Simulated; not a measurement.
A stack in vacuum: Pt-slab (3×3) on GaN-ML (√7×√7), started at antiparallel, no shift (GaN-ML a predicted or substrate-bound sheet, here free; layers strained to one cell); the local minimum reached from a spacing of 2.1 Å, and another start can end elsewhere.

Level of theory: PBE+D3(BJ) (plane waves to 420 eV, PAW). No spin–orbit coupling. Its k-point mesh 5×5×1, Fermi–Dirac width 0.05 eV. A dipole correction is on.

Q: Predict its spacing, binding and band alignment.

A: 
- height gap from the sheet's highest atom to the slab's lowest = 1.96 Å (both layers buckle, so their mean planes lie further apart)
- step of the vacuum level across the stack (top less bottom) = +0.70 eV
- in-plane strain of Pt-slab against the same thin slab relaxed alone = +4.5 %
- interaction energy of the frozen layers = -136.8 meV/Å²
- interaction energy without the D3 term at this geometry = -83.0 meV/Å²
- work functions of the lower and upper faces = 4.95 and 5.66 eV
- estimate of the barrier from a rigid shift of the sheet's edges = withheld, since binding this strong or this close can mix the sheet's bands with the metal's
- work function of the Pt slab alone, frozen and strained as in the stack, on the face that meets the sheet = 5.67 eV
- electron barrier by the Schottky–Mott rule, from the layers frozen as in the stack = 2.38 eV (more than the frozen sheet's PBE gap of 1.62 eV: the rule puts the Fermi level below the sheet's valence-band top, so this is no real barrier height)
